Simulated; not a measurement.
The starting structures come from a database of crystals and need not be the phases stable at ambient conditions.

```yaml
crystal:
  lattice:
    - [3.25773, 0.00000, 0.00000]
    - [-1.62887, 2.82296, 0.00000]
    - [0.00000, 0.00494, 15.46054]
  atoms:
    - { symbol: Mg, position: [0.66690, 0.33380, 0.64800] }
    - { symbol: Mg, position: [0.66660, 0.33320, 0.97920] }
    - { symbol: Mg, position: [0.00000, 0.00000, 0.81380] }
    - { symbol: Mg, position: [0.00120, 0.00240, 0.48210] }
    - { symbol: Mg, position: [0.99880, 0.99760, 0.14740] }
    - { symbol: Mg, position: [0.33320, 0.66640, 0.31390] }
    - { symbol: O, position: [0.66670, 0.33340, 0.85160] }
    - { symbol: O, position: [0.66770, 0.33540, 0.52040] }
    - { symbol: O, position: [0.99970, 0.99940, 0.01840] }
    - { symbol: O, position: [0.00010, 0.00020, 0.68600] }
    - { symbol: O, position: [0.00000, 0.00000, 0.35310] }
    - { symbol: O, position: [0.33220, 0.66440, 0.18610] }
```

Space group of this cell: Cm. The cell is taken as given.

Level of theory: r2SCAN (plane waves, PAW).

The current runs along the normal of the first two printed vectors; no spin-orbit coupling. Scaled by the factor s: all lengths (ions clamped). The meshes follow the cell: 12×12×2 and 12×12 across at s = 0.98, 10×10×2 and 10×10 across at s = 1.00, 10×10×2 and 10×10 across at s = 1.02.

```json
[
 {"s": "0.98", "mean pressure (GPa)": "8.6", "band gap (eV)": "?"},
 {"s": "1.00", "mean pressure (GPa)": "0.0", "band gap (eV)": "4.27"},
 {"s": "1.02", "mean pressure (GPa)": "-6.7", "band gap (eV)": "3.93"}
]
```

### Question
Take the slope of the band gap against ln s from the two given rows, extrapolate to s = 0.98, and say what the run there gives.

### Answer
Slope = (3.93 − 4.27) / ln 1.02 = -17.2 eV. The line gives 4.27 + (-17.2) × ln 0.98 = 4.62 eV. The run gives 4.64 eV, 0.02 eV over the line, 7 % of the predicted step.
